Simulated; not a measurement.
Subject: the formation energy of Os_Fe in Fe (bcc, Im-3m). Reaction: Os (hcp) + 53 Fe (bcc) → cell A.

Cell A: a supercell of 54 sites of Fe (bcc, Im-3m) with Os on a Fe site (8 Fe at 2.49 Å); spin state with PBE: parallel moments, net moment 115.2 μB a cell, k-point mesh 4×4×4.
```yaml
crystal:
  lattice:
    - [8.49552, 0.00000, 0.00000]
    - [0.00000, 8.49552, 0.00000]
    - [0.00000, 0.00000, 8.49552]
  atoms:
    - { symbol: Os, position: [0.00000, 0.00000, 0.00000] }
    - { symbol: Fe, position: [0.16926, 0.16926, 0.16926] }
    - { symbol: Fe, position: [0.00000, 0.00000, 0.33365] }
    - { symbol: Fe, position: [0.16651, 0.16651, 0.50000] }
    - { symbol: Fe, position: [0.00000, 0.00000, 0.66635] }
    - { symbol: Fe, position: [0.16926, 0.16926, 0.83074] }
    - { symbol: Fe, position: [0.00000, 0.33365, 0.00000] }
    - { symbol: Fe, position: [0.16651, 0.50000, 0.16651] }
    - { symbol: Fe, position: [0.00000, 0.33407, 0.33407] }
    - { symbol: Fe, position: [0.16701, 0.50000, 0.50000] }
    - { symbol: Fe, position: [0.00000, 0.33407, 0.66593] }
    - { symbol: Fe, position: [0.16651, 0.50000, 0.83349] }
    - { symbol: Fe, position: [0.00000, 0.66635, 0.00000] }
    - { symbol: Fe, position: [0.16926, 0.83074, 0.16926] }
    - { symbol: Fe, position: [0.00000, 0.66593, 0.33407] }
    - { symbol: Fe, position: [0.16651, 0.83349, 0.50000] }
    - { symbol: Fe, position: [0.00000, 0.66593, 0.66593] }
    - { symbol: Fe, position: [0.16926, 0.83074, 0.83074] }
    - { symbol: Fe, position: [0.33365, 0.00000, 0.00000] }
    - { symbol: Fe, position: [0.50000, 0.16651, 0.16651] }
    - { symbol: Fe, position: [0.33407, 0.00000, 0.33407] }
    - { symbol: Fe, position: [0.50000, 0.16701, 0.50000] }
    - { symbol: Fe, position: [0.33407, 0.00000, 0.66593] }
    - { symbol: Fe, position: [0.50000, 0.16651, 0.83349] }
    - { symbol: Fe, position: [0.33407, 0.33407, 0.00000] }
    - { symbol: Fe, position: [0.50000, 0.50000, 0.16701] }
    - { symbol: Fe, position: [0.33387, 0.33387, 0.33387] }
    - { symbol: Fe, position: [0.50000, 0.50000, 0.50000] }
    - { symbol: Fe, position: [0.33387, 0.33387, 0.66613] }
    - { symbol: Fe, position: [0.50000, 0.50000, 0.83299] }
    - { symbol: Fe, position: [0.33407, 0.66593, 0.00000] }
    - { symbol: Fe, position: [0.50000, 0.83349, 0.16651] }
    - { symbol: Fe, position: [0.33387, 0.66613, 0.33387] }
    - { symbol: Fe, position: [0.50000, 0.83299, 0.50000] }
    - { symbol: Fe, position: [0.33387, 0.66613, 0.66613] }
    - { symbol: Fe, position: [0.50000, 0.83349, 0.83349] }
    - { symbol: Fe, position: [0.66635, 0.00000, 0.00000] }
    - { symbol: Fe, position: [0.83074, 0.16926, 0.16926] }
    - { symbol: Fe, position: [0.66593, 0.00000, 0.33407] }
    - { symbol: Fe, position: [0.83349, 0.16651, 0.50000] }
    - { symbol: Fe, position: [0.66593, 0.00000, 0.66593] }
    - { symbol: Fe, position: [0.83074, 0.16926, 0.83074] }
    - { symbol: Fe, position: [0.66593, 0.33407, 0.00000] }
    - { symbol: Fe, position: [0.83349, 0.50000, 0.16651] }
    - { symbol: Fe, position: [0.66613, 0.33387, 0.33387] }
    - { symbol: Fe, position: [0.83299, 0.50000, 0.50000] }
    - { symbol: Fe, position: [0.66613, 0.33387, 0.66613] }
    - { symbol: Fe, position: [0.83349, 0.50000, 0.83349] }
    - { symbol: Fe, position: [0.66593, 0.66593, 0.00000] }
    - { symbol: Fe, position: [0.83074, 0.83074, 0.16926] }
    - { symbol: Fe, position: [0.66613, 0.66613, 0.33387] }
    - { symbol: Fe, position: [0.83349, 0.83349, 0.50000] }
    - { symbol: Fe, position: [0.66613, 0.66613, 0.66613] }
    - { symbol: Fe, position: [0.83074, 0.83074, 0.83074] }
```

Reference: Os (hcp, P6₃/mmc), 2 atoms in the cell; spin state with PBE: run without spin, k-point mesh 30×30×14 on the run's own vectors. Conventional cell: a = 2.7545 Å, b = 2.7545 Å, c = 4.3469 Å, α = 90.00°, β = 90.00°, γ = 120.00°.

Reference: Fe (bcc, Im-3m), 54 atoms in the cell, the relaxed perfect crystal repeated, atoms not moved again; spin state with PBE: parallel moments, net moment 116.5 μB a cell, k-point mesh 4×4×4 on the run's own vectors.

Plane-wave PAW calculations with the program, its default PAW set, cutoff 420 eV. The structures are at rest with PBE, within the held lattices. Neutral cells; Fermi-Dirac smearing of at most 0.10 eV in the solids, energies taken to zero width. Larger cells are relaxed from a start prepared with the learned potential CHGNet, on a coarser mesh till forces fall under 0.03 eV/Å, which some starts already meet. A dispersion term (D3(BJ), or D4 for r2SCAN) was computed beside these levels and is taken off wherever the name lacks it. Space groups of crystals are read within 0.01 Å. No zero-point or thermal terms. No structure search was made; lower ones may exist. The runs are scalar-relativistic, without spin-orbit coupling. Spin states are those reached from the starting moments, not proven ground states. No correction for cell size. Mesh and cell size may move defect energies by 0.1 eV or more. Cell A has symmetry Pm-3m within 0.02 Å and got no random move, so less symmetric positions, which may lie lower, weren't tried.

**Question.** Estimate the value that PBE returns for this input.

**Answer.** 0.32 eV, for Os (hcp) + 53 Fe (bcc) → cell A.
